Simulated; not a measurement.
Starting structure for the (115) surface of silicon, 2 pairs of surface atoms bonded, Cl on both atoms of one pair (paired Si at depth 1.1 Å) alone (bottom of the slab: built like the top, H on every dangling bond, free).

```
CELL_PARAMETERS angstrom
      7.73575     0.00000     0.00000
      1.93394    10.04903     0.00000
      0.00000     0.00000    31.00000
ATOMIC_POSITIONS crystal
  Si 0.10077 0.00000 0.30755
  Si 0.39923 0.00000 0.30755
  Si 0.44444 0.22222 0.33302
  Si 0.94444 0.22222 0.33302
  Si 0.19336 0.62963 0.34151
  Si 0.49182 0.62963 0.34151
  Si 0.53704 0.85185 0.36698
  Si 0.03704 0.85185 0.36698
  Si 0.18519 0.25926 0.37547
  Si 0.68519 0.25926 0.37547
  Si 0.62963 0.48148 0.40094
  Si 0.12963 0.48148 0.40094
  Si 0.27778 0.88889 0.40943
  Si 0.77778 0.88889 0.40943
  Si 0.72222 0.11111 0.43490
  Si 0.22222 0.11111 0.43490
  Si 0.37037 0.51852 0.44339
  Si 0.87037 0.51852 0.44339
  Si 0.81481 0.74074 0.46885
  Si 0.31481 0.74074 0.46885
  Si 0.46296 0.14815 0.47735
  Si 0.96296 0.14815 0.47735
  Si 0.90741 0.37037 0.50281
  Si 0.40741 0.37037 0.50281
  Si 0.55556 0.77778 0.51130
  Si 0.05556 0.77778 0.51130
  Si 0.00000 0.00000 0.53677
  Si 0.50000 0.00000 0.53677
  Si 0.64815 0.40741 0.54526
  Si 0.14815 0.40741 0.54526
  Si 0.09259 0.62963 0.57073
  Si 0.59259 0.62963 0.57073
  Si 0.74074 0.03704 0.57922
  Si 0.24074 0.03704 0.57922
  Si 0.18519 0.25926 0.60469
  Si 0.68519 0.25926 0.60469
  Si 0.83333 0.66667 0.61318
  Si 0.33333 0.66667 0.61318
  Si 0.27778 0.88889 0.63865
  Si 0.77778 0.88889 0.63865
  Si 0.92593 0.29630 0.64714
  Si 0.42593 0.29630 0.64714
  Si 0.26960 0.51852 0.67260
  Si 0.97114 0.51852 0.67260
  Si 0.01852 0.92593 0.68109
  Si 0.51852 0.92593 0.68109
  Si 0.36219 0.14815 0.71624
  Si 0.06373 0.14815 0.69688
  H  0.05354 0.97582 0.26238
  H  0.45856 0.97582 0.26238
  H  0.42130 0.31479 0.29589
  H  0.92130 0.31479 0.29589
  H  0.14613 0.60545 0.29633
  H  0.55115 0.60545 0.29633
  Cl 0.33758 0.55332 0.73762
  Cl 0.88576 0.55332 0.73762
```

Level of theory: PBE (plane waves to 420 eV, PAW).

Set-up: 56 atoms, 14.7 Å thick at the start with caps and adatoms; mesh 4x3x1; 0.025 eV smearing; dipole correction on; 8 atoms held, the rest relaxed; no symmetry held; no spin, no spin-orbit, no U. Held atoms (counted from 1): 21, 22, 23, 24, 25, 26, 27, 28.

Problem. Which atoms move most when this structure relaxes, how far, and what energy is gained?

Solution. the energy falls by 2.83 eV. In PBE it is, or lies within 0.01 eV a 1x1 cell of, the lowest of the 2 structures of its composition computed so far; larger cells were not tried. Moves over a fifth of the largest (Å, atoms counted from 1):

| atom | Δx | Δy | Δz |
|---|---|---|---|
| Si46 | -0.10 | 0.39 | -0.44 |
| Si48 | 0.17 | -0.30 | -0.39 |
| Cl55 | 0.24 | 0.14 | -0.30 |
| Si47 | 0.12 | 0.01 | -0.30 |
| Si45 | 0.02 | -0.16 | 0.26 |
| H49 | -0.20 | -0.11 | 0.20 |
| H53 | -0.20 | -0.10 | 0.20 |
| H50 | 0.16 | -0.13 | 0.18 |
| Cl56 | -0.11 | 0.11 | -0.22 |
| H54 | 0.14 | -0.07 | 0.15 |
| Si43 | 0.10 | -0.05 | -0.16 |
| Si5 | -0.07 | 0.05 | 0.15 |
| Si39 | -0.13 | -0.11 | 0.02 |
| Si1 | -0.06 | 0.04 | 0.14 |
| Si2 | 0.05 | 0.01 | 0.13 |
| Si6 | 0.05 | 0.03 | 0.13 |
| Si40 | 0.08 | 0.08 | 0.07 |
| Si44 | -0.03 | -0.01 | -0.12 |
| Si13 | 0.00 | 0.04 | 0.12 |

Path of the relaxation:

```
step  E − E_final (eV)  largest force component (eV/Å)
----  ----------------  ------------------------------
1                2.826                           1.902
2                0.960                           1.154
3                0.376                           0.571
4                0.095                           0.378
5                0.012                           0.148
6                0.003                           0.054
7                0.000                           0.025
```
